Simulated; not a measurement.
The starting structures come from a database of crystals and need not be the phases stable at ambient conditions.

 Where the default PAW files enter, the runs use the earlier of the program's two default sets.

```
CELL_PARAMETERS angstrom
      6.35437     0.00000     0.00000
      3.17718    11.79003    -0.09842
      3.17718    -0.27025     1.81433
ATOMIC_POSITIONS crystal
  Sn 0.04159 0.62508 0.62508
  Sn 0.20825 0.12508 0.12508
  S  0.58139 0.75194 0.75194
  S  0.41473 0.25194 0.25194
  S  0.00202 0.99798 0.99798
  S  0.50202 0.49798 0.49798
```

Space group of this cell: P6_3mc. The cell was relaxed by PBE-D3(BJ); by PBEsol its mean pressure is -0.7 GPa.

Transport runs along the normal of the first two printed cell vectors, the (111) plane of the conventional cell.

The gap is the functional's own. No spin-orbit coupling. Mid-gap values are interpolated on the energy grid.

Q: State the band gap and the smallest decay constant κ at mid-gap according to PBEsol.

A: Gap 0.97 eV on a 16×16×16 mesh; κ = 0.150 1/Å, the smallest on a 6×4 mesh of wavevectors in the plane.
